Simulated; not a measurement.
A self-consistent single point of InSe (R3m, 4 atoms in the cell) with the unnamed code.

Computed with PBEsol, harder PAW files (source: dft) made with PBE (plane waves; the unnamed code).

The change in words: lattice scaled by 0.98; basis.ecutwfc: 30.9 Ry → 44.5 Ry; hamiltonian.pseudopotentials: {kind: paw} (the program's default PAW files) → {kind: paw, source: dft}. Reference geometry:
```
InSe
1.0
    2.01323     1.16234     8.56548
   -2.01323     1.16234     8.56548
    0.00000    -2.32468     8.56548
In Se
2 2
Direct
  0.11230   0.11230   0.11230
  0.00183   0.00183   0.00183
  0.61971   0.61971   0.61971
  0.82581   0.82581   0.82581
```

Reference input (self-consistent single point, DFT, PBEsol, plane waves, PAW files made with PBE): basis.ecutwfc = 30.9 Ry; kpoints.mp_grid.grid = 5 5 5; hamiltonian.xc = pbesol; hamiltonian.pseudopotentials = {kind: paw} (the program's default PAW files); scf.occupations.method = fixed. This run's input differs from it in these lines:

Unnamed-code input:
```diff
@@ -3,12 +3,12 @@
   lattice:
-    - [2.01322800, 1.16233800, 8.56548000]
-    - [-2.01322800, 1.16233800, 8.56548000]
-    - [0.00000000, -2.32467600, 8.56548000]
+    - [1.97296300, 1.13909100, 8.39417000]
+    - [-1.97296300, 1.13909100, 8.39417000]
+    - [0.00000000, -2.27818200, 8.39417000]
   atoms:
-    - { symbol: In, position_ang: [-0.00000000, -0.00000000, 2.88560743] }
-    - { symbol: In, position_ang: [-0.00000000, -0.00000000, 0.04702449] }
-    - { symbol: Se, position_ang: [0.00000000, -0.00000000, 15.92441792] }
-    - { symbol: Se, position_ang: [0.00000000, 0.00000000, 21.22030003] }
+    - { symbol: In, position_ang: [0.00000000, -0.00000000, 2.82789514] }
+    - { symbol: In, position_ang: [0.00000000, -0.00000000, 0.04608399] }
+    - { symbol: Se, position_ang: [-0.00000000, -0.00000000, 15.60592882] }
+    - { symbol: Se, position_ang: [0.00000000, -0.00000000, 20.79589304] }
 basis:
-  ecutwfc: 30.9 Ry
+  ecutwfc: 44.5 Ry
 kpoints:
@@ -17,3 +17,3 @@
   xc: pbesol
-  pseudopotentials: { paw: { folder: ./paw }, kind: paw }
+  pseudopotentials: { kind: paw, source: dft }
 scf:
```

The program printed (abridged):

```
SCF iter   1: F=—  HF=-28644.564454 eV  |F-HF|=—  |Δ(HF+E_count)|=         —  Δρ=7.51e-2  dr2=2.63e1  ethr=3.10e-3  ⟨swp⟩=4.8  Hψ=2547  notcnv=0  defer=112
all-band conjugate gradients solve this SCF's bands
preconditioner: auto → Resta (q_TF=auto, 2.542 Å⁻¹)
SCF iter   2: F=—  HF=-28640.042648 eV  |F-HF|=—  |Δ(HF+E_count)|=    4.52e0  Δρ=2.51e-2  dr2=1.10e0  ethr=3.10e-3  ⟨swp⟩=4.3  Hψ=2306  notcnv=0  defer=110
   [... lines left out ...]
SCF iter   7: F=—  HF=-28639.762125 eV  |F-HF|=—  |Δ(HF+E_count)|=   1.83e-4  Δρ=1.28e-4  dr2=2.29e-5  ethr=2.14e-7  ⟨swp⟩=2.0  Hψ=1202  notcnv=0  defer=104
SCF iter   8: F=—  HF=-28639.762378 eV  |F-HF|=—  |Δ(HF+E_count)|=   2.53e-4  Δρ=3.08e-5  dr2=3.40e-6  ethr=3.09e-8  ⟨swp⟩=2.0  Hψ=1394  notcnv=0  defer=47
SCF iter   9: F=—  HF=-28639.762378 eV  |F-HF|=—  |Δ(HF+E_count)|=   1.61e-7  Δρ=1.44e-5  dr2=2.07e-7  ethr=4.59e-9  ⟨swp⟩=2.0  Hψ=1359  notcnv=0  defer=47
SCF iter  10: F=-28639.762378 eV  HF=-28639.762378 eV  |F-HF|=1.77e-8  |Δ(HF+E_count)|=   2.18e-7  Δρ=8.14e-6  dr2=5.24e-8  ethr=1.35e-10  ⟨swp⟩=11.8  Hψ=4045  notcnv=0
SCF 1 converged in 10 iterations: F = -28639.762378 eV  dr2 = 5.24e-8
Free energy (F): -28639.762378 eV
Internal energy: -28639.762378 eV  (E = F + TS)
E sigma→0 (E₀):  -28639.762378 eV
Fermi energy:    8.596270 eV
--- Forces (eV/Å), atoms counted from 1 ---
  atom   1  In     0.00000000    -0.00000000    -0.92657853
  atom   2  In     0.00000000    -0.00000000     0.60430299
  atom   3  Se     0.00000000     0.00000000    -0.60756215
  atom   4  Se     0.00000000     0.00000000     0.92988728
--- Stress (GPa, compression-positive) ---
        4.180551       0.000000       0.000000
        0.000000       4.180551      -0.000000
        0.000000      -0.000000       2.559481
  P = ⅓ Tr σ = 3.6402 GPa (36.402 kbar)
  The stress holds the Pulay correction. Without it, at fixed plane waves, as pw.x and ABINIT print it: P = 3.3706 GPa
```

The run converged in 10 iterations. Against the reference run the pressure goes from 0.20 to 3.64 GPa, the largest force goes from 0.641 to 0.930 eV/Å and the gap on the mesh goes from 0.827 to 0.957 eV. The 5×5×5 mesh misses the zone-boundary point Z, where the gap of rhombohedral InSe is smallest, so neither value is the crystal's true gap at this level.

The starting cell comes from a database of computed structures (which also holds hypothetical and non-ambient phases and stackings), without a prior relaxation at this level. Its lattice was rescaled by up to half a per cent. One atom was moved a little off its site on purpose. For this run, on top of that: lattice scaled by 0.98. The unnamed code's pressure includes its estimate of the finite-basis (Pulay) stress. The cutoff lies below the one recommended for these files.
